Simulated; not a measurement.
CsVN2 (space group Fd-3m, No. 227; a cell from a computed database, its experimental status unchecked)

```yaml
crystal:
  lattice:
    - [0.00000, 4.15850, 4.15850]
    - [4.15850, 0.00000, 4.15850]
    - [4.15850, 4.15850, 0.00000]
  atoms:
    - { symbol: Cs, position: [0.75000, 0.75000, 0.75000] }
    - { symbol: Cs, position: [0.50000, 0.50000, 0.50000] }
    - { symbol: V, position: [0.25000, 0.25000, 0.25000] }
    - { symbol: V, position: [0.00000, 0.00000, 0.00000] }
    - { symbol: N, position: [0.12500, 0.12500, 0.12500] }
    - { symbol: N, position: [0.62500, 0.12500, 0.12500] }
    - { symbol: N, position: [0.12500, 0.12500, 0.62500] }
    - { symbol: N, position: [0.12500, 0.62500, 0.12500] }
```

All numbers come from r2SCAN/PAW, no SOC. Γ-centred 7×7×7 mesh, Fermi–Dirac width 0.05 eV.

| Quantity | Value |
|---|---|
| Volume per atom | 17.98 Å³ |
| Density | 4.89 g/cm³ |
| Band gap | 0.77 eV, indirect, L → Γ |
| Electron mass (degenerate bands, along [100]) | 0.14, 1.1 mₑ |
| Lowest conduction-band minima above the VBM | Γ 0.77 eV |
| Total energy | -2344.116 eV/atom (σ→0; compares only within this code and set-up) |

Masses are band curvatures over ±0.01 Å⁻¹ around the edge. Stability against distortions was not tested. Seeded moments were not kept for the base. The final runs are not spin-polarised.
